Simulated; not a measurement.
Start from Ga$_{2}$O$_{3}$ in the corundum structure (space group R-3c, No. 167).

```
Ga2O3
1.0
    2.52885     1.46003     4.54101
   -2.52885     1.46003     4.54101
    0.00000    -2.92006     4.54101
Ga O
4 6
Direct
  0.64416   0.64416   0.64416
  0.14416   0.14416   0.14416
  0.35584   0.35584   0.35584
  0.85584   0.85584   0.85584
  0.75000   0.44687   0.05313
  0.05313   0.75000   0.44687
  0.25000   0.55313   0.94687
  0.55313   0.94687   0.25000
  0.94687   0.25000   0.55313
  0.44687   0.05313   0.75000
```

Cartesian axes are those of the cell as printed.

Level of theory: PBE (plane waves to 420 eV, PAW, no spin-orbit coupling).

Base values:

* **Shortest interatomic distance**: 1.952 Å
* **Band gap**: 2.40 eV

It is then changed as follows: a pure shear with ε_xz = ε_zx = 0.0040; the atoms relax in the strained cell.

Question: Predict the new shortest interatomic distance, stress and band gap.

Answer: The shortest interatomic distance drops by 0.003 Å to 1.949 Å; the stress (xx, yy, zz, yz, xz, xy; compression positive) comes out as (0.02, 0.02, 0.02, 0.00, -0.57, -0.14) GPa; the band gap goes up by 0.014 eV (2.40 eV → 2.42 eV).

Whether these cells are dynamically stable was not tested.

The program is a quantum-chemistry and plane-wave code.
